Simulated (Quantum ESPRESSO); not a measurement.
Output of a Quantum ESPRESSO run (abridged):

```
     Message from routine setup:
     using ibrav=0 with symmetry is DISCOURAGED, use correct ibrav instead
     G-vector sticks info
     --------------------
     sticks:   dense  smooth     PW     G-vecs:    dense   smooth      PW
     Sum         967     769    241                20107    14331    2421

     bravais-lattice index     =            0
     lattice parameter (alat)  =       7.5280  a.u.
     unit-cell volume          =     301.6697 (a.u.)^3
     number of atoms/cell      =            2
     number of atomic types    =            2
     number of electrons       =        20.00
     number of Kohn-Sham states=           14
     kinetic-energy cutoff     =      50.0000  Ry
     charge density cutoff     =     250.0000  Ry
     scf convergence threshold =      1.0E-10
     mixing beta               =       0.4000
     number of iterations used =            8  plain     mixing
     Exchange-correlation= SLA  PZ   NOGX NOGC
                           (   1   1   0   0   0   0   0)

     crystal axes: (cart. coord. in units of alat)
               a(1) = (   0.000000   0.707107   0.707107 )
               a(2) = (   0.707107   0.000000   0.707107 )
               a(3) = (   0.707107   0.707107   0.000000 )

     reciprocal axes: (cart. coord. in units 2 pi/alat)
               b(1) = ( -0.707107  0.707107  0.707107 )
               b(2) = (  0.707107 -0.707107  0.707107 )
               b(3) = (  0.707107  0.707107 -0.707107 )

     ./ge_lda_v1.4.uspp.F.UPF
     Pseudo is Ultrasoft + core correction, Zval = 14.0
     Using radial grid of  873 points,  6 beta functions with:
     Q(r) pseudized with  8 coefficients,  rinner =    1.400   1.400   1.400
                                                       1.400   1.400

     ./se_lda_v1.uspp.F.UPF
     Pseudo is Ultrasoft + core correction, Zval =  6.0
     Using radial grid of  877 points,  6 beta functions with:
     Q(r) pseudized with  8 coefficients,  rinner =    1.300   1.300   1.300
                                                       1.300   1.300

     atomic species   valence    mass     pseudopotential
     Ge               14.00    72.63000     Ge( 1.00)
     Se                6.00    78.97100     Se( 1.00)

     48 Sym. Ops., with inversion, found

   Cartesian axes

     site n.     atom                  positions (alat units)
         1        Ge     tau(   1) = (   0.0000000   0.0000000   0.0000000  )
         2        Se     tau(   2) = (   0.7071068   0.7071068   0.7071068  )

     number of k points=    29  Fermi-Dirac smearing, width (Ry)=  0.0073
                       cart. coord. in units 2pi/alat
        k(    1) = (   0.0000000   0.0000000   0.0000000), wk =   0.0039062
        k(    2) = (   0.0883883   0.0883883  -0.0883883), wk =   0.0312500
        k(    3) = (   0.1767767   0.1767767  -0.1767767), wk =   0.0312500
   [... 26 lines left out ...]

     Dense  grid:    20107 G-vectors     FFT dimensions: (  40,  40,  40)

     Smooth grid:    14331 G-vectors     FFT dimensions: (  36,  36,  36)

     Initial potential from superposition of free atoms

     starting charge      19.9992, renormalised to      20.0000

     Self-consistent Calculation

     iteration #  1     ecut=    50.00 Ry     beta= 0.40
     Davidson diagonalization with overlap
     ethr =  1.00E-02,  avg # of iterations =  3.8

     Threshold (ethr) on eigenvalues was too large:
     Diagonalizing with lowered threshold

     Davidson diagonalization with overlap
     ethr =  1.36E-04,  avg # of iterations =  2.1

     total energy              =    -256.30135962 Ry
     estimated scf accuracy    <       0.02654440 Ry

     iteration #  2     ecut=    50.00 Ry     beta= 0.40
     Davidson diagonalization with overlap
     ethr =  1.33E-04,  avg # of iterations =  2.0

     total energy              =    -256.30637636 Ry
     estimated scf accuracy    <       0.00147735 Ry

     iteration #  3     ecut=    50.00 Ry     beta= 0.40
     Davidson diagonalization with overlap
     ethr =  7.39E-06,  avg # of iterations =  2.3

     total energy              =    -256.30638142 Ry
     estimated scf accuracy    <       0.00048528 Ry

   [... 4 blocks of this kind left out ...]

     iteration #  8     ecut=    50.00 Ry     beta= 0.40
     Davidson diagonalization with overlap
     ethr =  4.75E-12,  avg # of iterations =  2.1

     total energy              =    -256.30641655 Ry
     estimated scf accuracy    <          3.1E-10 Ry

     iteration #  9     ecut=    50.00 Ry     beta= 0.40
     Davidson diagonalization with overlap
     ethr =  1.54E-12,  avg # of iterations =  2.0

     End of self-consistent calculation

          k = 0.0000 0.0000 0.0000 (  1807 PWs)   bands (ev):

   -17.3272 -17.3272 -17.3218 -17.3218 -17.3218  -6.9912   2.2105   5.6049
     5.6049   5.6049  11.8524  11.8524  11.8524  13.8915

          k = 0.0884 0.0884-0.0884 (  1823 PWs)   bands (ev):

   -17.3275 -17.3275 -17.3216 -17.3212 -17.3212  -6.8394   1.5221   5.6153
     5.6153   6.0370  11.0868  11.0868  11.0995  13.8682

   [... 27 blocks of this kind left out ...]

     the Fermi energy is     7.8958 ev

!    total energy              =    -256.30641655 Ry
     estimated scf accuracy    <          1.5E-11 Ry
     smearing contrib. (-TS)   =      -0.00023954 Ry
     internal energy E=F+TS    =    -256.30617701 Ry

     The total energy is F=E-TS. E is the sum of the following terms:
     one-electron contribution =    -137.15627236 Ry
     hartree contribution      =      84.41220071 Ry
     xc contribution           =     -86.45405787 Ry
     ewald contribution        =    -117.10804749 Ry

     convergence has been achieved in   9 iterations

     Forces acting on atoms (cartesian axes, Ry/au):

     atom    1 type  1   force =    -0.00000000    0.00000000    0.00000000
     atom    2 type  2   force =     0.00000000   -0.00000000   -0.00000000

     Total force =     0.000000     Total SCF correction =     0.000000

          total   stress  (Ry/bohr**3)                   (kbar)     P=      -39.58
  -0.00026903   0.00000000   0.00000000          -39.58        0.00        0.00
   0.00000000  -0.00026903   0.00000000            0.00      -39.58        0.00
   0.00000000   0.00000000  -0.00026903            0.00        0.00      -39.58

   JOB DONE.
```

Reconstruct the input of this run.

Other spellings and defaults could give the same log, and not every line can be read from it. The input that was run (DFT, LDA (PZ), plane waves, GBRV 1.5 ultrasoft (LDA) pseudopotentials):

```fortran
&control
    calculation = 'scf'
    prefix = 'GeSe'
    outdir = './tmp/'
    pseudo_dir = './'
    tprnfor = .true.
    tstress = .true.
/
&system
    ibrav = 0
    nat = 2
    ntyp = 2
    ecutwfc = 50
    ecutrho = 250
    occupations = 'smearing'
    smearing = 'fermi-dirac'
    degauss = 0.0073499
/
&electrons
    conv_thr = 1.0d-10
    mixing_beta = 0.4
/
ATOMIC_SPECIES
Ge    72.6300  ge_lda_v1.4.uspp.F.UPF
Se    78.9710  se_lda_v1.uspp.F.UPF
ATOMIC_POSITIONS crystal
Ge    0.0000000000    0.0000000000    0.0000000000
Se    0.5000000000    0.5000000000    0.5000000000
K_POINTS automatic
8 8 8  0 0 0
CELL_PARAMETERS angstrom
   0.0000000000     2.8168800000     2.8168800000
   2.8168800000     0.0000000000     2.8168800000
   2.8168800000     2.8168800000     0.0000000000
```

The starting cell comes from a database of computed structures (which also holds hypothetical and non-ambient phases and stackings), without a prior relaxation at this level. Its lattice was rescaled by up to half a per cent. With a pressure of about -4 GPa the cell is away from its equilibrium volume at this level. The run gives no clean gap (levels at the Fermi energy touch, overlap or are partly filled at this smearing), which alone does not show that the compound is a metal.
